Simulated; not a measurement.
Base system: ZrGe (space group Pnma, No. 62; a = 7.109 Å, b = 3.941 Å, c = 5.426 Å; a cell from a computed database, its experimental status unchecked). Axes: x, y, z lie along a, b, c of the conventional cell.

(Cell as relaxed with PBE.)

Levels (PAW, earlier PAW set): PBE (420 eV, no SOC); r2SCAN (500 eV, scalar-relativistic without spin-orbit coupling).

Each level relaxes its own structure.

| base | PBE | r2SCAN |
|---|---|---|
| volume per atom | 19.00 Å³ | 18.80 Å³ |
| band gap | zero | zero |

Modification: biaxial strain +1.46 %, plane normal [001], relaxed out of plane (Cartesian); in-plane vectors clamped, the third vector and the atoms free.

```csv
quantity,PBE,r2SCAN
volume per atom,19.40 Å³,[?]
"pressure (mean of the normal stresses, compression positive)",-2.3 GPa,[?]
```

Given the PBE results, estimate those of r2SCAN.


- volume per atom, r2SCAN: 19.21 Å³
- pressure (mean of the normal stresses, compression positive), r2SCAN: -2.5 GPa

PBE's volume per atom lies 0.198 Å³ above r2SCAN's (1.0 %); PBE's pressure lies 0.2 GPa above r2SCAN's. Neither level is exact; r2SCAN is the comparison here, not a measurement.

Stability against distortions was not tested. The final runs are not spin-polarised.
